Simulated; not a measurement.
A relaxation of cell and atoms of InSb (F-43m, 2 atoms in the cell) with the program.

Computed with LDA (PW92), default PAW files made with PBE (plane waves).

The change in words: atoms on their sites; basis.ecutwfc: 30.9 Ry → 21.7 Ry; relax: default → cell and atoms. Reference geometry:
```
CELL_PARAMETERS angstrom
      0.00000     3.23028     3.23028
      3.23028     0.00000     3.23028
      3.23028     3.23028     0.00000
ATOMIC_POSITIONS crystal
  In 0.00447 0.00447 0.00447
  Sb 0.25000 0.25000 0.25000
```

Reference input (self-consistent single point, DFT, LDA (PW92), plane waves, default PAW files made with PBE): basis.ecutwfc = 30.9 Ry; kpoints.mp_grid.grid = 7 7 7; hamiltonian.xc = lda; hamiltonian.pseudopotentials = {kind: paw} (the program's default PAW files); scf.occupations.method = fermi_dirac; scf.occupations.width = 0.0007 Ry. This run's input differs from it in these lines:

Input:
```diff
@@ -6,6 +6,6 @@
   atoms:
-    - { symbol: In, position: [0.004468, 0.004468, 0.004468] }
+    - { symbol: In, position: [0.000000, 0.000000, 0.000000] }
     - { symbol: Sb, position: [0.250000, 0.250000, 0.250000] }
 basis:
-  ecutwfc: 30.9 Ry
+  ecutwfc: 21.7 Ry
 kpoints:
@@ -21,2 +21,4 @@
     width: 0.0007 Ry
+relax:
+  cell: {}
 output:
```

Log, with long lists cut:

```
   [... SCF lines of the steps left out ...]
relax step   1: F+E_penalty+E_count = -11792.94009026 eV  Δ(F+E_penalty+E_count) = +0.000e0 eV  max|allowed force component| = 2.035e-16 eV/Å  Δτ_max = 0.0000 Å  P = -0.006 GPa  Ω = 67.414 Å³  (6 SCF iters, dr2 threshold 1.00e-7 eV, accepted)
relax step   2: F+E_penalty+E_count = -11792.94009027 eV  Δ(F+E_penalty+E_count) = -6.348e-10 eV  max|allowed force component| = 1.943e-16 eV/Å  Δτ_max = 0.0000 Å  P = -0.006 GPa  Ω = 67.414 Å³  stress off target by 5.85e-3 GPa  SCF on the basis [...]
basis re-selected at this cell: Δ(F+E_penalty+E_count) = -6.348e-10 eV, ΔP = +0.000 GPa vs the last step
the relaxation is at rest under the 24 symmetry operations that the run kept from its start: a minimum is not shown …
Stability not checked: this state was not tested for a lower state beside it, because too few of the mixer's solves of this state at the end of the SCF gave a …
Free energy (F): -11792.940090 eV
Internal energy: -11792.939984 eV  (E = F + TS)
   [... lines left out ...]
Fermi energy:    7.197900 eV
   [... lines left out ...]
to start a new deck from the relaxed geometry:
  cell:  # Å, volume = 67.4141 Å³
    - [0.0, 3.23028, 3.23028]
    - [3.23028, 0.0, 3.23028]
    - [3.23028, 3.23028, 0.0]
  atoms:
    - { symbol: In, position: [0.0, 0.0, 0.0] }
    - { symbol: Sb, position: [0.24999999999999997, 0.24999999999999997, 0.24999999999999997] }
```

The run converged. 

Summary of the result:
- Free energy E − TS (on the zero of these files) = -11792.9401 eV
- Fermi level (on the code's own zero) = 7.20 eV
- Pressure = -0.01 GPa
- Final cell = a = b = c = 4.568 Å, α = β = γ = 60.00°
- Final volume per atom = 33.71 Å³
- Relaxation steps = 2

The starting cell has typed, rounded lattice constants, without a prior relaxation at this level. Its lattice was rescaled by up to half a per cent. The relaxation keeps the symmetry of its start, so its end need not be a minimum. The program's pressure includes its estimate of the finite-basis (Pulay) stress. Without the estimate this run gives -5.52 GPa. The cutoff lies below the one recommended for these files. The run gives no clean gap (levels at the Fermi energy touch, overlap or are partly filled at this smearing), which alone does not show that the compound is a metal.
